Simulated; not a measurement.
Step 13 of a relaxation of a melt-quenched model of amorphous germanium selenide (Ge48Se96). It is a model cell: composition and starting density were chosen by hand, and all elements were melted together.

```
CELL_PARAMETERS angstrom
     15.95388    -0.10397    -0.01029
     -0.10397    16.26037     0.66298
     -0.01029     0.66298    16.46855
ATOMIC_POSITIONS crystal
  Ge 0.96214 0.18929 0.39191
  Ge 0.04107 0.51665 0.12817
  Ge 0.65523 0.85530 0.23492
  Ge 0.14999 0.23353 0.41894
  Ge 0.61073 0.39208 0.77622
  Ge 0.36896 0.73278 0.54458
  Ge 0.77206 0.95303 0.04252
  Ge 0.27536 0.81614 0.39114
  Ge 0.16055 0.18172 0.64432
  Ge 0.95112 0.36011 0.79571
  Ge 0.59373 0.44589 0.56128
  Ge 0.26974 0.57396 0.87484
  Ge 0.78035 0.22158 0.89261
  Ge 0.46849 0.31011 0.13306
  Ge 0.83321 0.61529 0.96198
  Ge 0.31919 0.06689 0.82790
  Ge 0.25846 0.01129 0.36368
  Ge 0.54956 0.96131 0.58438
  Ge 0.89393 0.41455 0.00112
  Ge 0.82376 0.05524 0.55043
  Ge 0.35909 0.21895 0.31914
  Ge 0.84406 0.95435 0.23503
  Ge 0.14638 0.25424 0.84298
  Ge 0.05383 0.67686 0.32428
  Ge 0.52368 0.94817 0.07884
  Ge 0.22685 0.14208 0.99668
  Ge 0.91972 0.85267 0.64377
  Ge 0.21370 0.97707 0.17905
  Ge 0.60536 0.29665 0.95570
  Ge 0.95976 0.77372 0.87184
  Ge 0.68720 0.06247 0.36953
  Ge 0.21450 0.58854 0.47151
  Ge 0.64764 0.51726 0.36942
  Ge 0.99581 0.65277 0.53483
  Ge 0.42652 0.52676 0.77050
  Ge 0.75658 0.70967 0.78813
  Ge 0.95066 0.31463 0.19771
  Ge 0.15971 0.74558 0.89059
  Ge 0.57555 0.27647 0.38389
  Ge 0.50809 0.75841 0.70338
  Ge 0.47646 0.12133 0.67582
  Ge 0.48895 0.71933 0.13994
  Ge 0.51167 0.93764 0.83049
  Ge 0.86062 0.50616 0.29783
  Ge 0.89163 0.01626 0.75583
  Ge 0.10423 0.78128 0.09766
  Ge 0.46493 0.53379 0.18365
  Ge 0.13789 0.40470 0.63076
  Se 0.81364 0.89266 0.73642
  Se 0.79484 0.49947 0.06035
  Se 0.23503 0.86849 0.09612
  Se 0.42034 0.17544 0.79305
  Se 0.22745 0.30475 0.72257
  Se 0.60087 0.81885 0.60229
  Se 0.34540 0.97536 0.25278
  Se 0.93682 0.17293 0.25082
  Se 0.16615 0.10026 0.86615
  Se 0.36564 0.64385 0.18976
  Se 0.52926 0.24019 0.59717
  Se 0.42010 0.53693 0.91011
  Se 0.86557 0.60098 0.82303
  Se 0.88264 0.71487 0.62491
  Se 0.50605 0.52935 0.32645
  Se 0.69720 0.97581 0.50774
  Se 0.82792 0.37259 0.25130
  Se 0.15462 0.75045 0.24599
  Se 0.93509 0.70208 0.01787
  Se 0.23471 0.92784 0.48505
  Se 0.55487 0.79454 0.83650
  Se 0.46700 0.25976 0.99951
  Se 0.82657 0.38895 0.87058
  Se 0.74088 0.02348 0.90952
  Se 0.55834 0.01797 0.93753
  Se 0.05075 0.86954 0.71761
  Se 0.99943 0.22292 0.83065
  Se 0.06514 0.67728 0.81146
  Se 0.36233 0.92405 0.82939
  Se 0.38947 0.02322 0.60969
  Se 0.90091 0.87162 0.06466
  Se 0.92346 0.95053 0.52379
  Se 0.02091 0.31455 0.60407
  Se 0.46864 0.39300 0.72911
  Se 0.64786 0.58017 0.49261
  Se 0.79332 0.81586 0.27283
  Se 0.71872 0.23671 0.02952
  Se 0.44482 0.82259 0.04086
  Se 0.60732 0.34673 0.17933
  Se 0.03384 0.01550 0.70581
  Se 0.15849 0.10805 0.12054
  Se 0.43799 0.33185 0.36960
  Se 0.28999 0.54868 0.72527
  Se 0.95166 0.60483 0.21367
  Se 0.73684 0.58369 0.26789
  Se 0.62943 0.24436 0.82029
  Se 0.62504 0.44140 0.90968
  Se 0.85569 0.59096 0.50443
  Se 0.76705 0.04907 0.14246
  Se 0.20461 0.67551 0.03328
  Se 0.42771 0.81993 0.44006
  Se 0.56033 0.60245 0.08781
  Se 0.53670 0.61283 0.69312
  Se 0.36314 0.78020 0.67870
  Se 0.12486 0.99701 0.29404
  Se 0.67654 0.37736 0.43066
  Se 0.84051 0.02761 0.35326
  Se 0.59190 0.02460 0.71875
  Se 0.35559 0.08027 0.97979
  Se 0.34772 0.11054 0.42286
  Se 0.02859 0.31954 0.39711
  Se 0.20451 0.29063 0.96741
  Se 0.30376 0.73213 0.87306
  Se 0.09256 0.54932 0.39897
  Se 0.41527 0.59482 0.52788
  Se 0.41205 0.18206 0.19133
  Se 0.23828 0.44760 0.52811
  Se 0.34452 0.60032 0.39878
  Se 0.37743 0.42597 0.13811
  Se 0.59577 0.97093 0.29205
  Se 0.88406 0.46944 0.43942
  Se 0.22069 0.27024 0.29278
  Se 0.97187 0.95579 0.15675
  Se 0.70360 0.44772 0.67448
  Se 0.21244 0.72424 0.52737
  Se 0.07270 0.44585 0.82245
  Se 0.07648 0.39309 0.20575
  Se 0.93089 0.28245 0.05791
  Se 0.90527 0.38071 0.65808
  Se 0.18099 0.56089 0.13635
  Se 0.81671 0.12130 0.67502
  Se 0.24022 0.25520 0.52991
  Se 0.98711 0.76115 0.41182
  Se 0.62831 0.62937 0.83833
  Se 0.89491 0.04568 0.89394
  Se 0.70895 0.69986 0.94388
  Se 0.65611 0.85655 0.08172
  Se 0.08590 0.85981 0.92767
  Se 0.25801 0.05699 0.68089
  Se 0.01714 0.50188 0.98331
  Se 0.55325 0.74934 0.26798
  Se 0.59820 0.16888 0.49053
  Se 0.07334 0.10506 0.45207
  Se 0.63507 0.22433 0.26464
  Se 0.08342 0.52206 0.69249
  Se 0.83140 0.18629 0.46656
```

Calculation: PBE, scalar-relativistic without spin-orbit coupling, PAW (unnamed code default set, large-core Se) (plane waves to 420 eV). Sampling: the zone centre alone; Fermi-Dirac width 0.05 eV; no spin polarisation.

### Question
Predict the force on each atom.

### Answer

| atom | Fx | Fy | Fz |
|---|---|---|---|
| Ge1 | -0.14 | -0.13 | 0.09 |
| Ge2 | 0.02 | 0.00 | -0.04 |
| Ge3 | -0.02 | -0.10 | -0.10 |
| Ge4 | -0.05 | 0.02 | -0.06 |
| Ge5 | 0.02 | 0.03 | -0.03 |
| Ge6 | 0.01 | 0.01 | 0.06 |
| Ge7 | -0.06 | 0.04 | 0.04 |
| Ge8 | 0.00 | 0.00 | -0.01 |
| Ge9 | -0.03 | 0.02 | -0.10 |
| Ge10 | -0.01 | -0.02 | 0.00 |
| Ge11 | 0.02 | -0.01 | -0.03 |
| Ge12 | 0.04 | 0.00 | 0.00 |
| Ge13 | 0.03 | -0.03 | 0.01 |
| Ge14 | 0.07 | 0.03 | 0.01 |
| Ge15 | 0.03 | -0.05 | -0.03 |
| Ge16 | 0.16 | -0.04 | 0.31 |
| Ge17 | 0.00 | -0.03 | 0.03 |
| Ge18 | 0.22 | -0.11 | -0.18 |
| Ge19 | -0.01 | 0.09 | -0.04 |
| Ge20 | -0.13 | -0.05 | -0.01 |
| Ge21 | 0.00 | 0.03 | -0.01 |
| Ge22 | 0.02 | 0.05 | 0.07 |
| Ge23 | -0.02 | -0.01 | -0.06 |
| Ge24 | 0.04 | 0.03 | -0.02 |
| Ge25 | -0.03 | 0.02 | 0.03 |
| Ge26 | -0.03 | 0.03 | 0.04 |
| Ge27 | 0.07 | -0.02 | -0.01 |
| Ge28 | -0.04 | 0.00 | 0.01 |
| Ge29 | -0.02 | 0.02 | -0.01 |
| Ge30 | 0.04 | 0.00 | -0.02 |
| Ge31 | 0.04 | 0.04 | -0.08 |
| Ge32 | -0.01 | -0.01 | 0.01 |
| Ge33 | -0.04 | 0.03 | -0.02 |
| Ge34 | -0.04 | 0.01 | -0.07 |
| Ge35 | 0.02 | 0.05 | -0.03 |
| Ge36 | 0.03 | 0.03 | 0.00 |
| Ge37 | 0.04 | -0.23 | 0.04 |
| Ge38 | -0.01 | -0.03 | 0.00 |
| Ge39 | 0.02 | 0.05 | 0.00 |
| Ge40 | 0.01 | 0.04 | -0.09 |
| Ge41 | -0.01 | -0.17 | 0.03 |
| Ge42 | 0.02 | -0.03 | 0.07 |
| Ge43 | -0.01 | 0.00 | -0.04 |
| Ge44 | -0.03 | -0.05 | -0.03 |
| Ge45 | -0.03 | 0.02 | -0.06 |
| Ge46 | 0.09 | -0.02 | 0.04 |
| Ge47 | 0.01 | 0.09 | 0.06 |
| Ge48 | 0.03 | 0.02 | -0.03 |
| Se49 | 0.05 | 0.10 | -0.02 |
| Se50 | 0.00 | -0.02 | 0.02 |
| Se51 | -0.04 | 0.05 | -0.05 |
| Se52 | -0.07 | 0.05 | -0.03 |
| Se53 | -0.01 | 0.04 | -0.04 |
| Se54 | 0.04 | -0.06 | 0.05 |
| Se55 | -0.01 | -0.05 | 0.01 |
| Se56 | 0.01 | 0.04 | -0.14 |
| Se57 | -0.02 | -0.01 | -0.04 |
| Se58 | 0.04 | 0.00 | -0.02 |
| Se59 | 0.07 | 0.01 | -0.04 |
| Se60 | -0.01 | 0.01 | 0.03 |
| Se61 | -0.06 | -0.06 | 0.02 |
| Se62 | -0.01 | 0.08 | 0.04 |
| Se63 | 0.01 | -0.05 | -0.02 |
| Se64 | -0.02 | 0.00 | 0.14 |
| Se65 | -0.02 | 0.06 | 0.01 |
| Se66 | -0.01 | -0.04 | 0.03 |
| Se67 | -0.01 | -0.08 | -0.08 |
| Se68 | -0.01 | 0.03 | -0.01 |
| Se69 | -0.02 | 0.06 | 0.01 |
| Se70 | 0.02 | 0.04 | -0.03 |
| Se71 | 0.03 | 0.02 | 0.02 |
| Se72 | 0.02 | 0.02 | 0.02 |
| Se73 | 0.03 | 0.03 | -0.03 |
| Se74 | -0.06 | 0.04 | -0.08 |
| Se75 | 0.03 | -0.03 | 0.04 |
| Se76 | 0.00 | 0.03 | 0.04 |
| Se77 | -0.04 | 0.10 | -0.03 |
| Se78 | -0.28 | 0.15 | 0.11 |
| Se79 | 0.03 | 0.07 | 0.12 |
| Se80 | 0.01 | -0.01 | 0.05 |
| Se81 | -0.03 | -0.06 | -0.07 |
| Se82 | 0.01 | -0.02 | -0.01 |
| Se83 | -0.05 | -0.03 | 0.03 |
| Se84 | -0.02 | 0.10 | -0.01 |
| Se85 | -0.03 | 0.00 | -0.04 |
| Se86 | -0.02 | -0.06 | -0.04 |
| Se87 | -0.04 | 0.00 | 0.00 |
| Se88 | -0.01 | -0.05 | 0.01 |
| Se89 | 0.02 | 0.04 | -0.03 |
| Se90 | -0.04 | -0.05 | -0.04 |
| Se91 | -0.01 | -0.01 | 0.01 |
| Se92 | 0.01 | 0.02 | 0.02 |
| Se93 | -0.03 | -0.01 | 0.00 |
| Se94 | 0.03 | -0.03 | 0.04 |
| Se95 | -0.01 | 0.02 | 0.00 |
| Se96 | 0.10 | -0.15 | -0.09 |
| Se97 | -0.07 | 0.00 | 0.00 |
| Se98 | -0.03 | -0.02 | 0.07 |
| Se99 | -0.01 | -0.01 | -0.01 |
| Se100 | 0.03 | -0.03 | 0.05 |
| Se101 | 0.03 | -0.02 | 0.05 |
| Se102 | 0.04 | 0.00 | -0.02 |
| Se103 | 0.05 | 0.04 | -0.01 |
| Se104 | 0.02 | -0.02 | -0.02 |
| Se105 | 0.02 | -0.01 | -0.20 |
| Se106 | -0.08 | 0.05 | 0.06 |
| Se107 | 0.04 | -0.03 | -0.05 |
| Se108 | -0.02 | -0.02 | -0.06 |
| Se109 | 0.10 | 0.16 | 0.12 |
| Se110 | 0.05 | 0.00 | -0.01 |
| Se111 | -0.01 | 0.01 | -0.02 |
| Se112 | -0.03 | 0.04 | -0.05 |
| Se113 | -0.03 | 0.01 | -0.08 |
| Se114 | 0.00 | -0.05 | -0.02 |
| Se115 | -0.09 | -0.04 | 0.07 |
| Se116 | 0.01 | -0.02 | 0.08 |
| Se117 | -0.03 | -0.01 | -0.01 |
| Se118 | 0.01 | 0.02 | 0.00 |
| Se119 | -0.05 | 0.14 | 0.09 |
| Se120 | 0.06 | -0.03 | 0.05 |
| Se121 | -0.03 | 0.01 | 0.06 |
| Se122 | 0.00 | 0.01 | 0.03 |
| Se123 | 0.01 | -0.08 | 0.02 |
| Se124 | 0.05 | 0.04 | -0.04 |
| Se125 | 0.02 | 0.02 | 0.03 |
| Se126 | 0.01 | -0.06 | 0.04 |
| Se127 | 0.01 | 0.00 | 0.02 |
| Se128 | 0.01 | 0.08 | -0.06 |
| Se129 | 0.11 | -0.02 | 0.07 |
| Se130 | 0.05 | 0.03 | 0.11 |
| Se131 | -0.08 | -0.04 | -0.01 |
| Se132 | -0.01 | -0.16 | 0.03 |
| Se133 | -0.03 | -0.02 | -0.01 |
| Se134 | -0.01 | 0.04 | 0.02 |
| Se135 | 0.02 | 0.01 | 0.07 |
| Se136 | 0.01 | 0.04 | -0.02 |
| Se137 | -0.01 | 0.00 | -0.12 |
| Se138 | -0.03 | 0.02 | 0.06 |
| Se139 | -0.06 | 0.10 | -0.10 |
| Se140 | -0.04 | 0.00 | 0.02 |
| Se141 | -0.02 | -0.03 | 0.05 |
| Se142 | 0.00 | -0.06 | 0.04 |
| Se143 | 0.01 | -0.04 | 0.00 |
| Se144 | 0.04 | -0.02 | 0.01 |
(forces in eV/Å)
